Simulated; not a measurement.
By PBEsol, each system below comes out a metal.

G/A = (e²/h) × open channels of both spins per area, as a mean over 0.1 eV about the Fermi level, without spin-orbit coupling, for the cells as given.

A. Ti₃SiC₂ (P6_3/mmc, 12 atoms a cell, 12.0 Å³ an atom, -5 GPa at this level), current normal to (100)
B. Cr$_{3}$Si (Pm-3n, A15 (Cr3Si type), 8 atoms a cell, 11.2 Å³ an atom, -3 GPa at this level), current normal to (111)
C. CoPt (P4/mmm, 2 atoms a cell, 13.4 Å³ an atom, -7 GPa at this level), current normal to (100), imposed ferromagnetic order

Q: Put the candidates in order of ballistic conductance per area, highest first, for PBEsol.

A: C (1.3 × 10¹⁵ S/m²), B (0.87 × 10¹⁵ S/m²), A (0.46 × 10¹⁵ S/m²)
